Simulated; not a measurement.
Base system: CaF₂ in the fluorite structure (space group Fm-3m, No. 225; a = 5.5110 Å). Axes: x, y, z lie along the cube axes.

Modification: biaxial strain +1.74 %, plane normal [111], relaxed out of plane (Cartesian); in-plane vectors clamped, the third vector and the atoms free.

The values are results of PBE (plane waves to 420 eV, PAW, no spin-orbit coupling), not measurements.

Q: Give the band edges at the high-symmetry points of the new zone, measured from its valence-band maximum.

A: 
```json
[
 {"point": "Γ", "valence edge (eV)": "-0.23", "conduction edge (eV)": "7.04"},
 {"point": "T", "valence edge (eV)": "-0.80", "conduction edge (eV)": "9.21"},
 {"point": "H₂", "valence edge (eV)": "-0.08", "conduction edge (eV)": "8.31"},
 {"point": "H₀", "valence edge (eV)": "-0.08", "conduction edge (eV)": "8.31"},
 {"point": "L", "valence edge (eV)": "-0.77", "conduction edge (eV)": "9.09"},
 {"point": "S₀", "valence edge (eV)": "-0.08", "conduction edge (eV)": "8.22"},
 {"point": "S₂", "valence edge (eV)": "-0.08", "conduction edge (eV)": "8.22"},
 {"point": "F", "valence edge (eV)": "0.00", "conduction edge (eV)": "8.00"}
]
```

The gap is 7.04 eV, indirect, F → Γ.

No phonon test of stability was made. k-point labels follow each cell's own Brillouin zone.

The program is a first-principles code.
